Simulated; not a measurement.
Start of a relaxation of MoSSe on MoSSe on MoSSe (MoSSe trigonal-prismatic (1H); facing atoms over hollows or bridges):

```xyz
9
Lattice="3.2171 0.0000 0.0000 -1.6086 2.7861 0.0000 0.0000 0.0000 33.9500" Properties=species:S:1:pos:R:3 pbc="T T T"
S      1.6086     0.9287     9.0000
Mo     0.0000     1.8574    10.5300
Se     1.6086     0.9287    12.2500
S      0.0000     0.0000    15.3500
Mo     1.6086     0.9287    16.8800
Se     0.0000     0.0000    18.6000
S      0.0000     1.8574    21.7000
Mo    -1.6086     2.7861    23.2300
Se     0.0000     1.8574    24.9500
```

Level of theory: PBE+D3(BJ) (plane waves to 420 eV, PAW). Scalar-relativistic, without spin–orbit coupling; the runs are not spin-polarised. Its k-point mesh 12×12×1, Fermi–Dirac width 0.01 eV. A dipole correction is on.

Held fixed: the whole cell; free forces relaxed under 0.012 eV/Å.

Q: What does it relax into, and how much energy is released?

A: The energy falls by 0.013 eV, and the end has space group P3m1, which the start had and the run cannot lower; the largest move of an atom within the cell is 0.149 Å (Se9).

```xyz
9
Lattice="3.2171 0.0000 0.0000 -1.6086 2.7861 0.0000 0.0000 0.0000 33.9500" Properties=species:S:1:pos:R:3 pbc="T T T"
S      1.6086     0.9287     9.1447
Mo     0.0000     1.8574    10.6788
Se     1.6086     0.9287    12.3849
S      0.0000     0.0000    15.3539
Mo     1.6086     0.9287    16.8851
Se     0.0000     0.0000    18.5894
S      0.0000     1.8574    21.5605
Mo    -1.6086     2.7861    23.0919
Se     0.0000     1.8574    24.8008
```
